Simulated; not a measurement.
**NbN: alloy series**

Take NbN in the rock salt structure (space group Fm-3m, No. 225; a = 4.411 Å) as the base.

The other end (x = 1) is YN in the rock salt structure (space group Fm-3m, No. 225): 14.67 Å³/atom, gap 0.58 eV.

Y replaces a fraction x of Nb; each row is one arrangement (x, atoms in the cell, starting space group or random), fully relaxed.

Method: DFT with r2SCAN, PAW potentials and a 500 eV plane-wave cutoff, without spin-orbit coupling.

Notes on the quantities. mixing energy: to 0.01 eV only: unlike meshes or grids.

```tsv
change	mixing energy	volume per atom
base	–	10.73 Å³
x(Y) = 0.25, 8 atoms, R-3m	-0.01 eV/atom	11.47 Å³
x(Y) = 0.333, 6 atoms, Immm	___	___
x(Y) = 0.333, 6 atoms, I4/mmm	+0.07 eV/atom	11.91 Å³
x(Y) = 0.75, 8 atoms, I4/mmm	+0.06 eV/atom	13.38 Å³
```

Task: What belongs in the blanks?

Result: 
- x(Y) = 0.333, 6 atoms, Immm, mixing energy: +0.04 eV/atom
- x(Y) = 0.333, 6 atoms, Immm, volume per atom: 11.78 Å³

Each cell is one ordered arrangement of few atoms, which overstates ordering effects compared with a random alloy. No phonon test of stability was made. All final runs are without spin polarisation.
